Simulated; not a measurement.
Take WSe₂ in the 2H-MoS2 type structure (space group P6_3/mmc, No. 194; a = 3.231 Å, c = 12.411 Å; layered, stacked along the Cartesian z axis) as the base.

The change: the layers are restacked (two layers a cell, second turned by 180° and shifted by [0, 0], start P6_3/mmc; shifts [u, v] are in units of the layer's in-plane vectors (at 120° in hexagonal layers), while a₁, a₂ are such vectors taken at 60°) and relaxed. This stacking puts W over Se and is the 2H stacking of the base itself: the relaxed cell is the same, so the gaps below are those of 2H-WSe₂.

Levels (PAW): PBEsol-D3(BJ) (420 eV, without spin-orbit coupling); r2SCAN (500 eV, without spin-orbit coupling); HSE06 (420 eV, without spin-orbit coupling); PBEsol+SOC (420 eV, with spin-orbit coupling).

At the geometry relaxed with PBEsol-D3(BJ), these levels gave the following band gaps, in shuffled order: (a) 0.83 eV, (b) 0.60 eV, (c) 0.67 eV, (d) 1.14 eV.

Task: Match each gap to its level.

Result: (a) r2SCAN; (b) PBEsol+SOC; (c) PBEsol-D3(BJ); (d) HSE06.

Single points use the geometry relaxed with PBEsol-D3(BJ). HSE06 gaps are upper bounds (no full band path). Differences between runs with and without spin-orbit coupling are approximate. Spin-orbit coupling, missing from the scalar runs, can matter with W. Stability against distortions to lower symmetry was not tested. No dispersion term is included in some or all runs, though the crystal is layered or molecular.
